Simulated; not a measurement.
Consider this model of liquid or glassy (it is in mid-quench) Hf$_{18}$O$_{38}$Zr. The frame is taken from the quench, at a set temperature of 2392 K (mean kinetic temperature of the ramp that ends there 2475 K), run with the CHGNet potential and a short-range wall. O atoms were pushed apart under 1.9 Å during the dynamics, to hinder bonds among them. The volume is set by the preparation, not predicted. It is a model cell: composition and starting density were chosen by hand, and all elements were melted together. The stretch lasted under a few ps.

```yaml
crystal:
  lattice:
    - [9.03457, 0.00000, 0.00000]
    - [0.00000, 9.03457, 0.00000]
    - [0.00000, 0.00000, 9.03457]
  atoms:
    - { symbol: Hf, position: [0.76191, 0.18469, 0.68852] }
    - { symbol: Hf, position: [0.99842, 0.78865, 0.69328] }
    - { symbol: Hf, position: [0.38820, 0.61391, 0.29488] }
    - { symbol: Hf, position: [0.46249, 0.91457, 0.53848] }
    - { symbol: Hf, position: [0.26644, 0.73901, 0.97726] }
    - { symbol: Hf, position: [0.67454, 0.53487, 0.49237] }
    - { symbol: Hf, position: [0.70558, 0.93957, 0.26192] }
    - { symbol: Hf, position: [0.42656, 0.08724, 0.87464] }
    - { symbol: Hf, position: [0.91357, 0.50311, 0.83544] }
    - { symbol: Hf, position: [0.08825, 0.87731, 0.34544] }
    - { symbol: Hf, position: [0.48622, 0.41700, 0.02514] }
    - { symbol: Hf, position: [0.76434, 0.64594, 0.10538] }
    - { symbol: Hf, position: [0.12659, 0.13996, 0.61208] }
    - { symbol: Hf, position: [0.60587, 0.80433, 0.84650] }
    - { symbol: Hf, position: [0.06558, 0.48593, 0.52387] }
    - { symbol: Hf, position: [0.27984, 0.18740, 0.20185] }
    - { symbol: Hf, position: [0.91423, 0.32499, 0.18329] }
    - { symbol: Hf, position: [0.40136, 0.47869, 0.68217] }
    - { symbol: O, position: [0.13550, 0.12243, 0.37596] }
    - { symbol: O, position: [0.33853, 0.71537, 0.48134] }
    - { symbol: O, position: [0.84626, 0.75631, 0.88533] }
    - { symbol: O, position: [0.23390, 0.77740, 0.21605] }
    - { symbol: O, position: [0.62199, 0.02366, 0.82940] }
    - { symbol: O, position: [0.54143, 0.67097, 0.66018] }
    - { symbol: O, position: [0.48174, 0.66776, 0.09317] }
    - { symbol: O, position: [0.16484, 0.13284, 0.82217] }
    - { symbol: O, position: [0.94722, 0.25077, 0.59062] }
    - { symbol: O, position: [0.65431, 0.85764, 0.06698] }
    - { symbol: O, position: [0.90154, 0.98247, 0.77331] }
    - { symbol: O, position: [0.69508, 0.71097, 0.32405] }
    - { symbol: O, position: [0.47296, 0.19271, 0.05282] }
    - { symbol: O, position: [0.91218, 0.42710, 0.38271] }
    - { symbol: O, position: [0.92240, 0.90282, 0.24021] }
    - { symbol: O, position: [0.96897, 0.55777, 0.10796] }
    - { symbol: O, position: [0.19789, 0.52237, 0.38028] }
    - { symbol: O, position: [0.51944, 0.02042, 0.33730] }
    - { symbol: O, position: [0.38907, 0.11215, 0.60772] }
    - { symbol: O, position: [0.66743, 0.54389, 0.93265] }
    - { symbol: O, position: [0.82655, 0.14008, 0.16592] }
    - { symbol: O, position: [0.98446, 0.70527, 0.47908] }
    - { symbol: O, position: [0.32480, 0.54044, 0.88850] }
    - { symbol: O, position: [0.47057, 0.48047, 0.44812] }
    - { symbol: O, position: [0.09923, 0.86463, 0.90919] }
    - { symbol: O, position: [0.14791, 0.90493, 0.58151] }
    - { symbol: O, position: [0.70262, 0.30464, 0.52900] }
    - { symbol: O, position: [0.68995, 0.90184, 0.56764] }
    - { symbol: O, position: [0.20487, 0.35914, 0.60371] }
    - { symbol: O, position: [0.88889, 0.27034, 0.85584] }
    - { symbol: O, position: [0.38371, 0.85897, 0.82820] }
    - { symbol: O, position: [0.31246, 0.41785, 0.14307] }
    - { symbol: O, position: [0.27160, 0.99070, 0.07110] }
    - { symbol: O, position: [0.63985, 0.45853, 0.19958] }
    - { symbol: O, position: [0.51714, 0.30802, 0.77335] }
    - { symbol: O, position: [0.07806, 0.59789, 0.76045] }
    - { symbol: O, position: [0.10540, 0.25341, 0.11875] }
    - { symbol: O, position: [0.79613, 0.54930, 0.67549] }
    - { symbol: Zr, position: [0.01139, 0.07646, 0.94438] }
```

These are PBE, scalar-relativistic without spin-orbit coupling (plane waves to 420 eV, PAW) values and carry that method's errors. Sampling: the zone centre alone; Fermi-Dirac width 0.1 eV; no spin polarisation.

### Question
What static pressure (without the ions' kinetic part) does the frame have on this sampling and cutoff?

### Answer
5.95 GPa

### Question
Give the DFT forces beside those of the CHGNet potential, and the mean absolute difference of the components.

### Answer

```tsv
atom	Fx	Fy	Fz	Fx CHGNet	Fy CHGNet	Fz CHGNet
Hf1	-1.45	-1.67	-0.54	-1.38	-1.99	-0.48
Hf2	-2.47	3.26	0.44	-2.19	3.20	0.33
Hf3	-2.34	-0.35	-0.27	-1.72	-0.56	-1.00
Hf4	0.84	-0.02	-1.41	1.21	0.10	-1.35
Hf5	-0.60	1.80	2.90	-0.30	1.81	2.69
Hf6	2.96	-0.84	-2.69	2.31	-0.67	-2.47
Hf7	-0.93	0.94	0.05	-0.42	0.08	0.11
Hf8	-3.94	0.81	-2.12	-3.70	0.49	-1.87
Hf9	-3.99	-1.55	5.40	-4.06	-1.47	5.06
Hf10	4.25	-2.00	3.35	3.86	-1.61	2.70
Hf11	3.37	1.61	-0.86	3.02	2.03	-0.87
Hf12	-1.48	0.01	1.14	-1.39	0.14	1.37
Hf13	2.69	-0.88	-2.76	2.21	-0.44	-3.08
Hf14	3.40	-2.55	-0.31	3.36	-2.12	-0.18
Hf15	-4.85	2.56	-2.37	-4.45	2.61	-2.19
Hf16	2.54	-2.09	0.95	2.04	-2.31	0.86
Hf17	-1.02	4.15	3.07	-0.69	4.27	2.72
Hf18	-0.54	-1.05	-0.90	-0.35	-0.69	-1.21
O19	1.16	-1.29	-0.83	1.27	-1.23	-0.65
O20	1.33	3.82	0.71	0.97	3.70	1.30
O21	-1.01	-2.70	-0.27	-1.35	-2.78	-0.09
O22	-0.50	-1.42	-1.16	-0.41	-1.51	-0.79
O23	0.94	0.39	-0.35	0.73	0.76	-0.51
O24	0.05	-1.31	0.89	-0.23	-1.41	0.80
O25	-2.15	0.02	-1.17	-2.30	-0.03	-0.80
O26	3.25	1.59	0.81	3.76	1.65	0.23
O27	0.96	-0.31	0.24	1.42	-0.67	0.56
O28	0.89	0.81	0.22	0.67	0.61	-0.02
O29	0.29	3.08	-1.69	0.14	3.34	-2.03
O30	-0.39	-0.03	0.25	-0.45	-0.04	0.11
O31	0.20	1.16	1.45	0.23	1.00	1.38
O32	-1.55	-0.76	-2.05	-1.55	-0.89	-2.02
O33	-1.60	-0.53	-2.06	-1.62	-0.49	-1.68
O34	-1.43	-1.43	-2.13	-1.52	-1.30	-2.24
O35	1.02	-0.49	-2.55	1.03	-0.33	-2.43
O36	-1.75	-0.59	1.01	-1.67	-0.41	0.87
O37	-0.65	-1.77	1.32	-0.72	-2.07	1.29
O38	0.74	-0.12	-0.78	0.84	-0.27	-0.78
O39	-1.66	-1.70	-0.57	-1.65	-1.45	-0.70
O40	0.09	1.15	0.60	0.16	1.17	0.96
O41	0.79	-0.50	-1.89	0.98	-0.56	-1.87
O42	0.56	-1.82	2.28	0.80	-1.84	2.42
O43	0.10	-1.49	-0.41	0.17	-1.64	-0.48
O44	-0.27	1.97	0.13	-0.24	1.94	0.34
O45	-2.24	1.36	-0.30	-2.27	1.28	-0.23
O46	-1.28	1.20	0.15	-1.78	1.48	0.21
O47	4.82	-2.09	3.35	4.82	-2.23	3.43
O48	-0.27	1.29	2.19	-0.36	1.28	1.71
O49	1.02	0.29	-0.15	1.06	0.18	-0.12
O50	0.16	-0.26	2.29	0.35	-0.32	2.46
O51	0.53	3.35	0.10	0.74	3.63	-0.06
O52	1.24	-0.68	-0.53	0.95	-0.96	-0.64
O53	-0.88	1.17	1.46	-0.68	1.16	1.48
O54	3.62	-0.23	-1.44	3.46	-0.16	-1.36
O55	-2.39	-0.36	-2.82	-2.32	-0.47	-2.39
O56	0.82	-0.01	-1.59	0.86	-0.02	-1.80
Zr57	-1.00	-2.83	2.26	-1.65	-2.98	2.98
```
(forces in eV/Å)
Mean absolute difference 0.201 eV/Å against an r.m.s. DFT component of 1.81 eV/Å.
